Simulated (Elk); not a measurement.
**Short convergence ladders for Ge (R-3m, 2 atoms in the cell)**

```yaml
crystal:
  lattice:
    - [0.00000, 2.84314, 2.84314]
    - [2.84314, 0.00000, 2.84314]
    - [2.84314, 2.84314, 0.00000]
  atoms:
    - { symbol: Ge, position: [0.00508, 0.00508, 0.00508] }
    - { symbol: Ge, position: [0.25000, 0.25000, 0.25000] }
```

Base method: PBE, all-electron FP-LAPW, Elk's shipped species files, APW+lo basis with extra local orbitals run with Elk 10.2.4.

Base settings: xctype = 20; rgkmax = 8; swidth = 0.000367493 Ha; ngridk = 3 3 3; tforce = true; gmaxvr = 18 1/bohr; lmaxapw = 10; lmaxo = 8; nxlo = 2; lorbcnd = true.

**The density cutoff**

The second cell is the first with its lattice scaled by 0.98.

The mesh stays at the base's, so the ladder's end is converged at best in this setting alone.

Only quantities that move along the ladder and can be compared are tabulated.

```tsv
gmaxvr	free energy less the last step's (meV/atom)	energy of the compressed cell less the first (meV/atom)
7.5 1/bohr	3.28	62.97
8.4 1/bohr	-1.13	63.41
9.2 1/bohr	-0.79	63.31
11.8 1/bohr	-0.82	63.31
15 1/bohr	-0.34	63.34
18 1/bohr	0.00	63.40
```

Coarsest gmaxvr that holds the free energy within 2 meV/atom of the last step, with all finer ones: 8.4 1/bohr; the step before is off by 3.3 meV/atom.

Coarsest gmaxvr that holds the energy of the compressed cell less the first within 0.2 meV/atom of the last step, with all finer ones: 8.4 1/bohr; the step before is off by 0.43 meV/atom.

The energy difference between the two cells stays within 1 meV/atom of the last step's from 7.5 1/bohr on, the total only from 9.2 1/bohr on: much of the error is common to both cells and cancels.

**The setting lmaxapw**

Moved along: lmaxo.

The mesh stays at the base's, so the ladder's end is converged at best in this setting alone.

Only quantities that move along the ladder and can be compared are tabulated.

| lmaxapw | free energy less the last step's (meV/atom) |
|---|---|
| 6 | -7.79 |
| 7 | -3.68 |
| 9 | -0.31 |
| 10 | -0.06 |
| 12 | 0.00 |
| 14 | 0.00 |

Coarsest lmaxapw that holds the free energy within 1 meV/atom of the last step, with all finer ones: 9; the step before is off by 3.7 meV/atom.

On the base run: the starting cell has typed, rounded lattice constants, without a prior relaxation at this level. Its lattice was rescaled by up to half a per cent. One atom was moved a little off its site on purpose. Values depend on the basis (sphere radii, cutoffs, local orbitals), which need not be converged. Without a gap this mesh is coarse (it stands for a supercell whose shortest vector is 12 Å).

Left out of this page: 2 runs of the series outside the window shown, repeating another row's setting, or not comparable.
